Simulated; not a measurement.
Consider LiCl in the rock salt structure (space group Fm-3m, No. 225; a = 5.150 Å). Axes: x, y, z lie along the cube axes.

Level of theory: Kohn–Sham DFT with the PBE functional, run with PAW and 420 eV plane waves, without spin-orbit coupling.

Base values:

| Quantity | Value |
|---|---|
| Band gap | 6.26 eV |

The change: tensor shear ε_xy = +1.71 % (engineering shear γ = 0.0342), atoms relaxed at fixed cell.

Question: What happens to the band gap and stress?

Answer: The band gap drops by 0.11 eV to 6.15 eV; the stress (xx, yy, zz, yz, xz, xy; compression positive) amounts to (0.04, 0.04, -0.02, 0.00, 0.00, -0.86) GPa.

The cells carry an imposed strain or load. Whether these cells are dynamically stable was not tested.
